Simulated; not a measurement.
## A computed series for CsSnI3: pressure series

Start from CsSnI₃ in the cubic perovskite structure (space group Pm-3m, No. 221).

```
CsSnI3
1.0
    6.27133     0.00000     0.00000
    0.00000     6.27133     0.00000
    0.00000     0.00000     6.27133
Cs Sn I
1 1 3
Direct
  0.00000   0.00000   0.00000
  0.50000   0.50000   0.50000
  0.00000   0.50000   0.50000
  0.50000   0.50000   0.00000
  0.50000   0.00000   0.50000
```

Cell and atoms are relaxed at each pressure.

Calculations: PBE, spin-orbit coupling left out.

| case | band gap | shortest interatomic distance |
|---|---|---|
| base | 0.45 eV | 313.6 pm |
| pressure −2 GPa | ___ | 337.3 pm |
| pressure −1 GPa | 0.78 eV | 322.6 pm |
| pressure 0.3 GPa | 0.40 eV | 312.3 pm |
| pressure 0.7 GPa | ___ | ___ |
| pressure 1.5 GPa | 0.12 eV | ___ |
| pressure 3 GPa | zero | 299.8 pm |
| pressure 5 GPa | zero | 293.7 pm |
| pressure 7.5 GPa | zero | 287.7 pm |
| pressure 10 GPa | zero | 283.0 pm |

**Question.** Fill in the withheld entries from the trend.

**Answer.** 
- pressure −2 GPa, band gap: 1.15 eV
- pressure 0.7 GPa, band gap: 0.30 eV
- pressure 0.7 GPa, shortest interatomic distance: 309.9 pm
- pressure 1.5 GPa, shortest interatomic distance: 305.9 pm

The mesh was chosen for an insulator and is coarse for the gapless case. With I present, leaving out spin-orbit coupling can change the band edges. Load acts through the strain it causes; cell and atoms are relaxed under it. Stability against distortions was not tested. No other phases were tried under pressure. All final runs are without spin polarisation. Many cubic perovskites are stable only at high temperature; tilts and polar distortions were not tested. A zero or small gap of CsSnI3 under pressure 0.7 GPa, CsSnI3 under pressure 1.5 GPa, CsSnI3 under pressure 3 GPa and CsSnI3 under pressure 5 GPa can be the functional's error rather than a property of the material.
